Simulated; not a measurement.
zinc blende AgI, (110) cell, strained to CdTe (AgI held in this type, which need not be the stable form; held in plane at the lattice of CdTe): strain -0.14 and -0.17 % in plane, +0.22 % along the normal after relaxing.

```yaml
crystal:
  lattice:
    - [4.67978, 0.00000, 0.00000]
    - [0.00000, 6.61629, 0.00000]
    - [0.00000, 0.00000, 4.69651]
  atoms:
    - { symbol: Ag, position: [0.00000, 0.99976, 0.00000] }
    - { symbol: I, position: [0.50000, 0.25024, 0.00000] }
    - { symbol: Ag, position: [0.50000, 0.49976, 0.50000] }
    - { symbol: I, position: [0.00000, 0.75024, 0.50000] }
```

Methods: PBE (plane waves to 420 eV, PAW); HSE06 (plane waves to 420 eV, PAW). Geometries and values that name no level are of the first. Spin–orbit coupling is left out; PBE gaps are too small against experiment; with elements this heavy it can move edges by tenths of an eV. Its k-point mesh 7×5×7, Fermi–Dirac width 0.01 eV. HSE06 ran on meshes of its own (4×3×4); its edges and gaps are taken over the mesh and over extra points off it, mostly where PBE has its edges.

All levels ran on one geometry.

| level | mesh | gap (eV) | valence edge over the mean potential (eV) | conduction edge (eV) |
|---|---|---|---|---|
| PBE | 7×5×7 | 1.34 | -0.25 | 1.09 |
| HSE06 | 4×3×4 | 2.50 | -1.00 | 1.51 |
